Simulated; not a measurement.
zinc blende InP, (110) cell, on its own PBE lattice.

```yaml
crystal:
  lattice:
    - [4.21475, 0.00000, 0.00000]
    - [0.00000, 5.95575, 0.00000]
    - [0.00000, 0.00000, 4.21475]
  atoms:
    - { symbol: In, position: [0.00000, 0.00000, 0.00000] }
    - { symbol: P, position: [0.50000, 0.25000, 0.00000] }
    - { symbol: In, position: [0.50000, 0.50000, 0.50000] }
    - { symbol: P, position: [0.00000, 0.75000, 0.50000] }
```

Values marked by level come from PBE (plane waves to 420 eV, PAW); r2SCAN (plane waves to 500 eV, PAW); PBE with spin-orbit coupling (plane waves to 420 eV, PAW); HSE06 (plane waves to 420 eV, PAW); HSE06 with spin-orbit coupling (plane waves to 420 eV, PAW). Geometries and values that name no level are of the first. Values not marked SOC have no spin–orbit coupling; PBE gaps are too small against experiment. Its k-point mesh 7×5×7, Fermi–Dirac width 0.01 eV. HSE06 ran on meshes of its own (5×4×5, 4×3×4); its edges and gaps are taken over the mesh and over extra points off it, mostly where PBE has its edges.

All levels ran on one geometry.

```tsv
level	mesh	gap (eV)	valence edge over the mean potential (eV)	conduction edge (eV)
PBE	7×5×7	0.44	3.21	3.66
r2SCAN	7×5×7	0.87	3.03	3.91
HSE06	5×4×5	[?]	[?]	[?]
PBE+SOC	7×5×7	0.41	3.24	3.66
HSE06+SOC	4×3×4	[?]	[?]	[?]
```

Problem. What belongs in the gaps?

Solution. 
- HSE06, gap (eV): 1.18
- HSE06, valence edge over the mean potential (eV): 2.81
- HSE06, conduction edge (eV): 3.99
- HSE06+SOC, gap (eV): 1.16
- HSE06+SOC, valence edge over the mean potential (eV): 2.85
- HSE06+SOC, conduction edge (eV): 4.01

Problem. How far does the split-off band lie under the valence top at Γ?

Solution. 0.10 eV (PBE+SOC), 0.12 eV (HSE06+SOC).
